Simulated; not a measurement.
Consider Ta in the bcc (W type) structure (space group Im-3m, No. 229; a = 3.3205 Å; relaxed with 0.1 eV smearing). Axes: x, y, z lie along the cube axes.

All numbers come from PBE (PAW, spin-orbit coupling left out).

Strains are applied to the cell and any free atomic positions relax; under biaxial strain the out-of-plane vector relaxes too.

One change was made to it. Results:

| quantity | base | after |
|---|---|---|
| pressure (mean of the normal stresses, compression positive) | 0.0 GPa | -1.5 GPa |
| energy relative to the base (free energy F) | 0 meV/atom | +2.5 meV/atom |
| volume per atom | 18.30 Å³ | 18.45 Å³ |

Task: Name the change that was made.
A. biaxial strain −1.00 %, plane normal [001], relaxed out of plane
B. biaxial strain +2.50 %, plane normal [001], relaxed out of plane
C. biaxial strain −2.50 %, plane normal [001], relaxed out of plane
D. biaxial strain +3.00 %, plane normal [001], relaxed out of plane
E. biaxial strain +1.00 %, plane normal [001], relaxed out of plane

Result: E, biaxial strain +1.00 %, plane normal [001], relaxed out of plane. For comparison, the pressure in the other runs: biaxial strain −2.50 %, plane normal [001], relaxed out of plane gives 4.1 GPa; biaxial strain +2.50 %, plane normal [001], relaxed out of plane gives -3.3 GPa; biaxial strain −1.00 %, plane normal [001], relaxed out of plane gives 1.6 GPa; biaxial strain +3.00 %, plane normal [001], relaxed out of plane gives -3.7 GPa.

Stability against distortions was not tested. The final runs are not spin-polarised.
